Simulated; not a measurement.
The starting structures come from a database of crystals and need not be the phases stable at ambient conditions.

Evanescent states of LiNbO₃ (R-3, not sure to be the ambient phase, 10 atoms a cell, 11.7 Å³ an atom, -9 GPa at this level) along the normal of (110)

All values below come from r2SCAN (plane waves, PAW).

No gap correction and no spin-orbit coupling.

Energies count from the valence-band top; κ is the least over a 6×4 mesh across the current.

```
E (eV)  κ (1/Å)  where
------  -------  -----
0.10      0.167  off Γ
0.30      0.271  off Γ
0.50      0.328  off Γ
0.70      0.369  off Γ
0.90      0.392  off Γ
1.10        [?]  off Γ
1.30        [?]  off Γ
1.50        [?]  off Γ
1.70        [?]  off Γ
1.90        [?]  off Γ
2.10        [?]  off Γ
2.30        [?]  off Γ
2.50        [?]  off Γ
2.70        [?]  off Γ
2.90        [?]  off Γ
3.10        [?]  off Γ
3.30      0.385  off Γ
3.50      0.359  off Γ
3.70      0.323  off Γ
3.90      0.270  off Γ
4.10      0.177  off Γ
```

Some entries are withheld; supply them.


- 1.10, κ (1/Å): 0.409
- 1.30, κ (1/Å): 0.421
- 1.50, κ (1/Å): 0.430
- 1.70, κ (1/Å): 0.436
- 1.90, κ (1/Å): 0.440
- 2.10, κ (1/Å): 0.441
- 2.30, κ (1/Å): 0.440
- 2.50, κ (1/Å): 0.436
- 2.70, κ (1/Å): 0.430
- 2.90, κ (1/Å): 0.419
- 3.10, κ (1/Å): 0.405
